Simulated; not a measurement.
Base system: AlCr$_{2}$C (space group P6_3/mmc, No. 194; a = 2.812 Å, c = 12.599 Å; non-magnetic). Axes: x lies along a and z along c of the hexagonal cell.

Structures relaxed with Kohn–Sham DFT with the PBEsol functional, run with PAW and 420 eV plane waves, without spin-orbit coupling.

Base:

Simulated powder pattern, Cu Kα, λ = 1.54184 Å (kinematic, ideal powder, no thermal factors, no anomalous dispersion; the 14 strongest lines at most, above 2 %, up to 2θ = 90°):

```csv
2θ (°),I/Imax (%),hkl
14.06,32,(002)
36.91,19,(100)
37.62,6.2,(101)
42.93,100,(103)
43.08,19,(006)
47.18,3.0,(104)
58.00,16,(106)
66.51,18,(110)
78.87,14,(109)
82.48,12,(203)
82.58,14,(116)
```

After one change:

Simulated powder pattern, Cu Kα, λ = 1.54184 Å (kinematic, ideal powder, no thermal factors, no anomalous dispersion; the 14 strongest lines at most, above 2 %, up to 2θ = 90°):

```
2θ (°)  I/Imax (%)
------  ----------
14.09           91
36.93           33
36.99           19
41.60           50
42.26          100
43.16           53
43.67           90
44.40           40
56.95           15
59.20           14
66.51           17
66.61           32
77.55           14
79.84           15
```

### Question
Which change produced these results?
A) tensor shear ε_yz = +3.58 %
B) uniaxial stress, 5 GPa compression along z
C) strain tensor (xx, yy, zz, yz, xz, xy) = (−1.28, −0.71, −2.35, +0.81, −0.55, +0.68) %
D) uniaxial stress, 8 GPa tension along x

### Answer
A, tensor shear ε_yz = +3.58 %. Its volume per atom is 10.77 Å³ against 10.78 Å³, and its space group is C2/m (No. 12).

Stability under load was not tested beyond the relaxation. Starting moments died away, wholly or in part, for the base; another magnetic solution may exist. The final runs are not spin-polarised.
